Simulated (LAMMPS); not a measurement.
Symmetric tilt boundaries about [001] in Cu (fcc) at 0 K, each the lowest of many starting structures.

Method: classical force field (static), pair style eam/alloy, file AlCu.eam.alloy, run in LAMMPS.

| rotation (°) | energy | Σ | excess volume | plane |
|---|---|---|---|---|
| 67.4 | 0.762 J/m² | 13 | 0.25 Å | (320) |
| 71.1 | 0.704 J/m² | 37 | 0.21 Å | (750) |
| 73.7 | 0.638 J/m² | 25 | 0.22 Å | (430) |
| 77.3 | 0.541 J/m² | 41 | 0.20 Å | (540) |
| 78.6 | 0.505 J/m² | 101 | 0.18 Å | (11 9 0) |
| 79.6 | 0.473 J/m² | 61 | 0.17 Å | (650) |
| 83.3 | 0.349 J/m² | 145 | 0.12 Å | (980) |
| 84 | 0.322 J/m² | 181 | 0.11 Å | (10 9 0) |
| 84.5 | 0.296 J/m² | 221 | 0.10 Å | (11 10 0) |

Caution (rows 77.3; 78.6; 79.6; 83.3; 84): the lowest energy was reached by under three starts, so a lower structure may have been missed.
